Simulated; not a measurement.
**WS2: response to strain**

Base system: WS$_{2}$ in the 2H-MoS2 type structure (space group P6_3/mmc, No. 194; layered, stacked along the Cartesian z axis).

```
CELL_PARAMETERS angstrom
      3.11481     0.00000     0.00000
     -1.55740     2.69750     0.00000
      0.00000     0.00000    11.77307
ATOMIC_POSITIONS crystal
  W  0.33333 0.66667 0.25000
  W  0.66667 0.33333 0.75000
  S  0.33333 0.66667 0.61646
  S  0.66667 0.33333 0.11646
  S  0.66667 0.33333 0.38354
  S  0.33333 0.66667 0.88354
```

Cartesian axes are those of the cell as printed.

Strains are applied to the cell and any free atomic positions relax; under stress the whole cell relaxes.

Level of theory: PBEsol-D3(BJ), PAW, cutoff 420 eV, no spin-orbit coupling.

```csv
change,volume per atom,band gap,electron mass,gap character,hole mass
base,16.49 Å³,0.65 eV,"0.39 mₑ along c, 0.46 mₑ across (off the special points)",–,"0.96 mₑ along c, 0.46 mₑ across (at Γ)"
isotropic strain +1.04 %,17.01 Å³,0.74 eV,"0.42 mₑ along c, 0.51 mₑ across (off the special points)",–,"0.97 mₑ along c, 0.47 mₑ across (at Γ)"
uniaxial strain ε_xx = +0.34 %,16.54 Å³,0.66 eV,"0.39 mₑ along z, 0.48 mₑ across (off the special points)","indirect, Γ → k = (0.167, 0.167, 0) in the run's primitive reciprocal basis","0.97 mₑ along z, 0.45 mₑ across (at Γ)"
uniaxial strain ε_xx = +1.05 %,16.66 Å³,0.67 eV,"0.40 mₑ along z, 0.49 mₑ across (off the special points)","indirect, Γ → k = (0.167, 0.167, 0) in the run's primitive reciprocal basis","0.42 mₑ along x, 0.47 mₑ along y, 1.00 mₑ along z (at Γ)"
tensor shear ε_yz = −0.90 %,16.49 Å³,0.65 eV,"0.39 mₑ along z, 0.46 mₑ across (off the special points)","indirect, Γ → Γ–C (56 % along)","0.95 mₑ along z, 0.46 mₑ across (at Γ)"
tensor shear ε_yz = +2.16 %,16.48 Å³,0.64 eV,"0.45 mₑ along x, 0.48 mₑ along y, 0.38 mₑ along z (off the special points)","indirect, Γ → Γ–C (56 % along)","0.95 mₑ along z, 0.46 mₑ across (at Γ)"
"uniaxial stress, 2 GPa compression along x",16.40 Å³,0.65 eV,"0.44 mₑ along x, 0.47 mₑ along y, 0.38 mₑ along z (off the special points)","indirect, Γ → Σ₀–Γ (44 % along)","0.50 mₑ along x, 0.45 mₑ along y, 0.93 mₑ along z (at Γ)"
"uniaxial stress, 5 GPa compression along x",16.29 Å³,0.64 eV,"0.43 mₑ along x, 0.46 mₑ along y, 0.38 mₑ along z (off the special points)","indirect, Γ → Σ₀–Γ (44 % along)","0.57 mₑ along x, 0.44 mₑ along y, 0.89 mₑ along z (at Γ)"
tensor shear ε_xz = +0.73 %,16.49 Å³,0.66 eV,"0.38 mₑ along z, 0.48 mₑ across (off the special points)","indirect, Γ → k = (0.167, 0.167, 0) in the run's primitive reciprocal basis","0.95 mₑ along z, 0.46 mₑ across (at Γ)"
```

With W present, leaving out spin-orbit coupling can change the band edges. Where the lowest conduction state is given as k = (0.167, 0.167, 0), it is a point of the 12×12×3 k-mesh near the true minimum, which lies at about (0.185, 0.185, 0) in the base. The gaps and electron masses of those rows are therefore not exactly those of the minimum, and their small differences from the base (0.01 eV or so in the gap) should not be read as effects of strain. Effective masses come from finite differences of ±0.01 Å⁻¹. Stability under load was not tested beyond the relaxation. k-point labels follow each cell's own Brillouin zone.
